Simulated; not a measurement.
The starting structures come from a database of crystals and need not be the phases stable at ambient conditions.

Evanescent states of Sr₂H₃NO₆ (P-62m, not sure to be the ambient phase, 12 atoms a cell, 11.7 Å³ an atom, -4 GPa at this level) along the normal of (100)

Calculation: r2SCAN (plane waves, PAW).

The gap is the functional's own. No spin-orbit coupling. Mid-gap values are interpolated on the energy grid.

Energies count from the valence-band top; κ is the least over a 8×6 mesh across the current.

```tsv
E (eV)	κ (1/Å)	where
0.09	0.166	Γ
0.26	0.249	Γ
0.42	0.302	Γ
0.59	0.341	Γ
0.77	0.370	Γ
0.94	0.394	Γ
1.10	0.413	Γ
1.27	0.427	Γ
1.45	0.439	Γ
1.61	0.448	Γ
1.78	0.455	Γ
1.96	0.460	Γ
2.12	0.463	Γ
2.29	0.464	Γ
2.46	0.464	Γ
2.63	0.462	Γ
2.81	0.431	off Γ
2.98	0.385	off Γ
3.15	0.316	off Γ
3.31	0.177	off Γ
```

Question: How thick must the barrier be to attenuate the transmission by 10^6 when the electrodes' Fermi level lies at 1.96 eV, and what attenuation does that film give at 2.63 eV?

Answer: d = 6 ln 10 / (2 × 0.460) = 15.0 Å. At 2.63 eV it gives 6 × 0.462/0.460 = 6.0 decades.
